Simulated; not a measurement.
The reference is TaC in the rock salt structure (space group Fm-3m, No. 225; a = 4.462 Å). Axes: x, y, z lie along the cube axes.

Level of theory: r2SCAN/PAW, scalar-relativistic without spin-orbit coupling.

Before the change:

The pressure is 0.0 GPa and the shortest interatomic distance comes out as 2.231 Å.

It is then changed as follows: uniaxial strain ε_yy = +1.67 %, all other strain components held at zero; the atoms relax in the strained cell.

**Question.** How does this affect the pressure, energy relative to the base and shortest interatomic distance?

**Answer.** The pressure (mean of the normal stresses, compression positive) goes from zero to -5.2 GPa; the energy rises by 6.6 meV/atom; the shortest interatomic distance is still 2.231 Å.

Without a gap, meshes like the base's 18×18×18 leave anisotropic stresses uncertain by several tenths of a GPa, and small strain energies with them. Whether these cells are dynamically stable was not tested. All final runs are without spin polarisation. An odd electron count without spin: TaC.
